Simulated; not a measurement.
Start from HgS in the zinc blende structure (space group F-43m, No. 216).

```
CELL_PARAMETERS angstrom
      0.00000     2.93793     2.93793
      2.93793     0.00000     2.93793
      2.93793     2.93793     0.00000
ATOMIC_POSITIONS crystal
  S  0.75000 0.75000 0.75000
  Hg 0.00000 0.00000 0.00000
```

Cartesian axes are those of the cell as printed.

Calculations: Kohn–Sham DFT with the PBEsol functional, run with PAW and 420 eV plane waves, without spin-orbit coupling.

Before the change:

| Item | Value |
|---|---|
| Shortest interatomic distance | 2.544 Å |
| Pressure | 0.0 GPa |
| Band gap | zero |

Now apply this change: the cell is stretched by 2.71 % along z with no lateral relaxation, atoms relaxed at fixed cell.

Predict the new shortest interatomic distance.

The shortest interatomic distance increases by 0.0232 Å (2.544 Å → 2.568 Å).

What happens to the pressure?

The pressure (mean of the normal stresses, compression positive) goes from zero to -1.5 GPa.

What does the calculation give for the energy relative to the base after the change?

The energy grows by 4.0 meV/atom.

Predict the new band gap.

The band gap is still zero.

The mesh was chosen for an insulator and is coarse for the gapless case. Spin-orbit coupling, missing from the scalar runs, can matter with Hg. The cells carry an imposed strain or load. No phonon test of stability was made. The final runs are not spin-polarised. The zero or small gap of HgS can change with the level of theory.
